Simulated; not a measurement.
For GeS2 (I-42d, No. 122, 6 atoms in the cell; start mp-7582), LDA (plane waves, PAW) gives:

* **lattice parameter a**: 5.371 Å
* **c axis length**: 9.158 Å

Task: What does PBE-D3(BJ) (plane waves, PAW) give for the same quantities?

Result: 
- lattice constant a: 5.457 Å (grows by 1.6 %)
- lattice parameter c: 9.282 Å (rises by 1.4 %)

Changes are worked out from the printed values.

Unless a cell is named, each level is at its own relaxed cell (LDA 22.01, PBE-D3(BJ) 23.03 Å³/atom).

Caveats: the relaxation could not lower the start's symmetry, so the cell can be a saddle point above a distorted one (LDA, PBE-D3(BJ)). The program's density-functional and Hartree–Fock values are scalar-relativistic unless marked +SOC, with PAW data made under PBE.

A start named mp-… is a Materials Project structure, which need not be a measured phase.
